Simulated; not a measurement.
A structure of fluorite-type NiSi2 (0 0 1) on Si0.5Ge0.5, ordered in pairs of (001) planes (0 0 1), P on 1 of 2 substrate sites at each interface (film strained to the substrate, faces as cut) off equilibrium:

```
CELL_PARAMETERS angstrom
      7.92656     0.00000     0.00558
      0.00000     3.95784    -0.00631
     -2.29071    -1.36695    28.37297
ATOMIC_POSITIONS crystal
  Ge 0.54981 0.06468 0.17219
  Ge 0.04997 0.06404 0.17038
  P  0.51059 0.54086 0.03214
  Ge 0.00908 0.53903 0.03084
  Ge 0.60767 0.14474 0.37073
  Ge 0.10774 0.14582 0.37171
  Ge 0.56544 0.58341 0.22429
  Ge 0.06513 0.58350 0.22305
  P  0.65574 0.16548 0.56388
  Ge 0.15855 0.25587 0.56572
  Ge 0.61960 0.66693 0.42320
  Ge 0.11902 0.66734 0.42464
  Si 0.76137 0.53320 0.07540
  Si 0.28288 0.53388 0.07504
  Si 0.28832 0.04995 0.12128
  Si 0.78334 0.05001 0.12153
  Si 0.83102 0.60154 0.27394
  Si 0.32842 0.60138 0.27393
  Si 0.34176 0.11920 0.32069
  Si 0.84445 0.11935 0.32065
  Si 0.88050 0.71214 0.47442
  Si 0.38589 0.70832 0.47354
  Si 0.40370 0.22320 0.52030
  Si 0.88672 0.22750 0.52110
  Ni 0.93646 0.51720 0.78199
  Ni 0.43724 0.51196 0.78219
  Ni 0.16408 0.98744 0.69236
  Ni 0.66357 0.01060 0.69291
  Ni 0.98549 0.56245 0.95319
  Ni 0.48717 0.55214 0.95735
  Ni 0.21337 0.03242 0.86691
  Ni 0.70882 0.03249 0.86675
  Si 0.67442 0.49102 0.73833
  Si 0.17456 0.47506 0.73939
  Si 0.92369 0.97522 0.73479
  Si 0.42502 0.97428 0.73497
  Si 0.89938 0.79151 0.65027
  Si 0.41326 0.79074 0.65032
  Si 0.65685 0.41197 0.63872
  Si 0.15604 0.44992 0.64644
  Si 0.72291 0.54994 0.91675
  Si 0.22783 0.54982 0.91715
  Si 0.97488 0.04859 0.91609
  Si 0.47546 0.03884 0.91712
  Si 0.94937 0.02974 0.82723
  Si 0.44945 0.02721 0.82638
  Si 0.69971 0.51770 0.82660
  Si 0.19932 0.51899 0.82709
```

All values below come from PBE (plane waves to 420 eV, PAW). No spin–orbit coupling; the runs are not spin-polarised. Its k-point mesh 4×7×1, Fermi–Dirac width 0.05 eV.

**Question.** What forces act on the atoms (eV/Å, in the order given)?

**Answer.** 
| atom | Fx | Fy | Fz |
|---|---|---|---|
| Ge1 | 0.026 | 0.003 | -0.047 |
| Ge2 | 0.007 | 0.063 | 0.028 |
| P3 | -0.055 | 0.009 | -0.070 |
| Ge4 | 0.006 | -0.047 | -0.123 |
| Ge5 | -0.052 | 0.013 | -0.146 |
| Ge6 | -0.072 | -0.009 | -0.073 |
| Ge7 | -0.002 | 0.013 | 0.145 |
| Ge8 | 0.002 | -0.009 | 0.098 |
| P9 | 0.041 | -0.353 | 0.228 |
| Ge10 | 0.052 | -0.226 | 0.222 |
| Ge11 | 0.053 | 0.114 | 0.000 |
| Ge12 | 0.005 | 0.078 | 0.051 |
| Si13 | -0.086 | -0.038 | 0.325 |
| Si14 | 0.141 | -0.069 | 0.343 |
| Si15 | -0.011 | 0.006 | 0.408 |
| Si16 | -0.031 | -0.028 | 0.417 |
| Si17 | -0.013 | 0.027 | -0.236 |
| Si18 | -0.021 | 0.026 | -0.217 |
| Si19 | 0.051 | 0.069 | 0.283 |
| Si20 | -0.009 | 0.065 | 0.283 |
| Si21 | 0.000 | -0.233 | -0.313 |
| Si22 | -0.090 | -0.224 | -0.210 |
| Si23 | 0.198 | 0.317 | -0.163 |
| Si24 | -0.236 | 0.228 | -0.127 |
| Ni25 | 0.074 | -0.628 | 0.177 |
| Ni26 | -0.054 | -0.463 | 0.011 |
| Ni27 | -0.047 | -0.665 | 0.128 |
| Ni28 | -0.032 | -1.030 | 0.055 |
| Ni29 | 0.001 | 0.027 | -0.239 |
| Ni30 | 0.022 | 0.000 | -0.339 |
| Ni31 | -0.071 | -0.003 | 0.792 |
| Ni32 | 0.042 | -0.038 | 0.766 |
| Si33 | -0.007 | 0.423 | -0.445 |
| Si34 | 0.033 | 0.334 | -0.530 |
| Si35 | 0.055 | 0.442 | 0.445 |
| Si36 | 0.079 | 0.432 | 0.407 |
| Si37 | -0.076 | 0.867 | -0.781 |
| Si38 | -0.046 | 0.707 | -0.887 |
| Si39 | -0.019 | 0.034 | 0.015 |
| Si40 | 0.081 | -0.265 | -0.050 |
| Si41 | -0.052 | 0.031 | 0.081 |
| Si42 | 0.050 | 0.029 | 0.078 |
| Si43 | 0.012 | 0.032 | -0.006 |
| Si44 | -0.001 | 0.045 | 0.081 |
| Si45 | 0.037 | -0.053 | -0.477 |
| Si46 | 0.005 | -0.096 | -0.234 |
| Si47 | -0.038 | 0.044 | -0.089 |
| Si48 | 0.048 | 0.000 | -0.065 |
